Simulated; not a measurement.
TlI in the CsCl type structure (space group Pm-3m, No. 221; a model cell)

```cif
data_ITl
_chemical_formula_sum 'Tl1 I1'
_space_group_name_H-M_alt 'Pm-3m'
_space_group_IT_number 221
_space_group_name_Hall '-P 4 2 3'
_cell_length_a 4.28610
_cell_length_b 4.28610
_cell_length_c 4.28610
_cell_angle_alpha 90.000
_cell_angle_beta 90.000
_cell_angle_gamma 90.000
loop_
_atom_site_label
_atom_site_type_symbol
_atom_site_symmetry_multiplicity
_atom_site_Wyckoff_symbol
_atom_site_fract_x
_atom_site_fract_y
_atom_site_fract_z
_atom_site_occupancy
Tl1 Tl 1 a 0.00000 0.00000 0.00000 1
I1 I 1 b 0.50000 0.50000 0.50000 1
```

The values are results of Kohn–Sham DFT with the PBE functional, run with PAW and 420 eV plane waves, without spin-orbit coupling, not measurements. Γ-centred 8×8×8 mesh, Fermi–Dirac width 0.05 eV.

| Quantity | Result |
|---|---|
| Volume per atom | 39.37 Å³ |
| Density | 6.99 g/cm³ |
| Band gap | 1.82 eV, indirect, Γ–R (35 % along) → R |
| Electron mass (degenerate bands, along [100]) | 0.31, 0.32, 0.32 mₑ |
| Lowest conduction-band minima above the VBM | R along ⟨111⟩ 1.82 eV; X along ⟨100⟩ 1.97 eV; a point along ⟨110⟩, about 0.6 Å⁻¹ from Γ 3.20 eV |
| Total energy | -9479.161 eV/atom (σ→0; compares only within this code and set-up) |

With I and Tl present, leaving out spin-orbit coupling can change the band edges. Masses are band curvatures over ±0.01 Å⁻¹ around the edge. Stability against distortions was not tested.
